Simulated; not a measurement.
Worked example: self-consistent single point of PbF₂ (P1, 3 atoms in the cell) in the unnamed code.

Method: PBE0, default PAW files made with PBE (plane waves; the unnamed code).

```xyz
3
Lattice="0.0000 2.9579 2.9579 2.9579 0.0000 2.9579 2.9579 2.9579 0.0000" Properties=species:S:1:pos:R:3 pbc="T T T"
Pb    -0.0614    -0.0151     0.0082
F      4.4143     4.4387     4.4032
F      1.5630     1.4924     1.5045
```

Reference input (self-consistent single point, DFT, HSE06, plane waves, default PAW files made with PBE): basis.ecutwfc = 420 eV; kpoints.mp_grid.grid = 5 5 5; hamiltonian.xc = hse06; hamiltonian.pseudopotentials = {kind: paw} (the program's default PAW files); scf.occupations.method = fermi_dirac; scf.occupations.width = 0.01 eV. This run's input differs from it in these lines:

Unnamed-code input:
```diff
@@ -16,3 +16,3 @@
 hamiltonian:
-  xc: hse06
+  xc: pbe0
   pseudopotentials:
```

Output, abridged:

```
   [... inner SCF lines left out ...]
SCF 1 stopped early in 2 iterations: F = -13524.667472 eV  dr2 = 4.34e-5
Functional: x = 0.75 pbe(κ = 0.804, μ = 0.2195149727645171) + 0.25 exact, c = pbe(β = 0.06672455060314922)
Exchange kernel: α = 0.2500, full range, Wigner–Seitz truncation, v(0) = 12037.0611 eV·Å³, q-mesh 5×5×5, nearest image of the exchange supercell L = 20.92 Å, …
SCF 2 stopped early in 6 iterations: F = -13524.898319 eV  dr2 = 2.74e-6
hybrid outer 1: dexx = +1.383e-2 eV, tail = 2.68e-5 eV
Exchange kernel: α = 0.2500, full range, Wigner–Seitz truncation, v(0) = 12037.0611 eV·Å³, q-mesh 5×5×5, nearest image of the exchange supercell L = 20.92 Å, …
SCF 3 converged in 5 iterations: F = -13524.898418 eV  dr2 = 5.71e-10
hybrid outer 2: dexx = +4.228e-7 eV, tail = 1.05e-8 eV, Δε = 2.63e-3 eV (about 6.31e-5 eV left of the loop's levels), ΔF = 2.87e-3 eV/Å (tail 4.56e-4)
hybrid SCF converged: 2 outer / 11 inner (+2 warm-up), last move |dexx| = 4.23e-7 eV, tail = 1.05e-8 eV
Stability not checked (fock_operator)
Free energy (F): -13524.898419 eV
Frozen-core exchange: fock
Internal energy: -13524.898419 eV  (E = F + TS)
E sigma→0 (E₀):  -13524.898419 eV
Fermi energy:    7.069315 eV
--- Forces (eV/Å), atoms counted from 1 ---
  atom   1  Pb     0.11676574     0.01857879    -0.02360510
  atom   2  F      0.17637129     0.00433446     0.13204399
  atom   3  F     -0.29322273    -0.02293886    -0.10842139
--- Stress (GPa, compression-positive) ---
        1.703123      -0.408619      -0.084810
       -0.408619       1.523337      -0.874217
       -0.084810      -0.874217       1.551884
  P = ⅓ Tr σ = 1.5928 GPa (15.928 kbar)
  The stress holds the Pulay correction. Without it, at fixed plane waves, as pw.x and ABINIT print it: P = 1.3668 GPa
```

The run converged, with 13 iterations in all over 3 SCF loops. Against the reference run the pressure goes from 1.72 to 1.59 GPa, the largest force hardly changes (0.312 to 0.313 eV/Å) and the gap on the mesh goes from 5.754 to 6.481 eV.

The starting cell comes from a database of computed structures (which also holds hypothetical and non-ambient phases and stackings), without a prior relaxation at this level. Its atoms were displaced at random from the sites of space group no. 225. Spin-orbit coupling is off. The unnamed code's pressure includes its estimate of the finite-basis (Pulay) stress.

Cost on one core of a shared machine: roughly 3 min.
